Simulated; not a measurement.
```
CELL_PARAMETERS angstrom
      4.25753     0.00000     0.00000
      0.00000     6.86427     0.00000
      0.00000     0.00000    21.41367
ATOMIC_POSITIONS crystal
  Mg 0.00000 0.01143 0.00297
  S  0.00000 0.38053 0.00290
  Mg 0.50000 0.51074 0.05075
  S  0.50000 0.88154 0.05032
  Mg 0.50000 0.01074 0.15846
  S  0.50000 0.38154 0.15890
  Mg 0.00000 0.51143 0.20624
  S  0.00000 0.88053 0.20631
  Mg 0.00000 0.99330 0.31624
  Se 0.00000 0.37397 0.31915
  Mg 0.50000 0.49425 0.37621
  Se 0.50000 0.87372 0.37409
  Mg 0.50000 0.99475 0.48906
  Se 0.50000 0.37356 0.49085
  Mg 0.00000 0.49468 0.54802
  Se 0.00000 0.87353 0.54643
  Mg 0.00000 0.99468 0.66120
  Se 0.00000 0.37353 0.66279
  Mg 0.50000 0.49475 0.72016
  Se 0.50000 0.87356 0.71837
  Mg 0.50000 0.99425 0.83300
  Se 0.50000 0.37372 0.83513
  Mg 0.00000 0.49330 0.89298
  Se 0.00000 0.87397 0.89007
```

Level of theory: PBE (plane waves to 420 eV, PAW). Scalar-relativistic, without spin–orbit coupling; PBE gaps are too small against experiment. Its k-point mesh 6×4×1, Fermi–Dirac width 0.01 eV.

Question: This cell holds two materials in layers. Name them, and give its gap.

Answer: A (10-10) superlattice of 2 layers of MgS and 4 of MgSe (both in the wurtzite type), in-plane lattice that of MgSe; the cell holds Mg12S4Se8 (MgS and MgSe held in this type, which need not be the stable form).
* **strain of bulk MgS held on this lattice, in plane and along the normal**: +5.01 and +5.72 %, then -5.01 %
* **PBE gap of the superlattice over the mesh and listed points off it**: 2.58 eV
